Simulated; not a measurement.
Fermi-surface figures of metals: Zn (P6_3/mmc) under several functionals (unnamed code without spin-orbit coupling). The relaxed cells are not quite at their minimum: on the mesh used here the PBE cell is still compressed by 0.8 GPa in the plane and stretched by 1.5 GPa along c, and the PBEsol cell by 1.2 and 2.3 GPa, so both are too long along c for their width. The PBE cell:

```xyz
2
Lattice="2.6202 0.0000 0.0000 -1.3101 2.2692 0.0000 0.0000 0.0000 5.2065" Properties=species:S:1:pos:R:3 pbc="T T T"
Zn     0.0000     1.5128     1.3016
Zn     1.3101     0.7564     3.9049
```

```
Functional  cell relaxed with  volume (Å³/atom)  density of states at the Fermi level per atom  Drude plasma energy  root-mean-square Fermi velocity
----------  -----------------  ----------------  ---------------------------------------------  -------------------  -------------------------------
PBE                       PBE             15.48                                 0.21 states/eV               9.0 eV                    15.0 ×10⁵ m/s
PBEsol                 PBEsol             14.46                                 0.20 states/eV               9.2 eV                    15.2 ×10⁵ m/s
r2SCAN                 PBEsol             14.46                                0.190 states/eV               9.2 eV                    15.7 ×10⁵ m/s
```

For the density of states at the Fermi level per atom, PBE gives 0.21 states/eV and r2SCAN 0.190 states/eV: PBE lies 11 % above, no more than the two runs' mesh errors together. The two also differ in their cells, so this is not the functional's effect alone.

Metals at this level; values at 300 K, both spins, means over directions. As a rough test of the mesh, the Fermi surface's area from every second k point differs by up to 8 %. Spin-orbit coupling is left out.
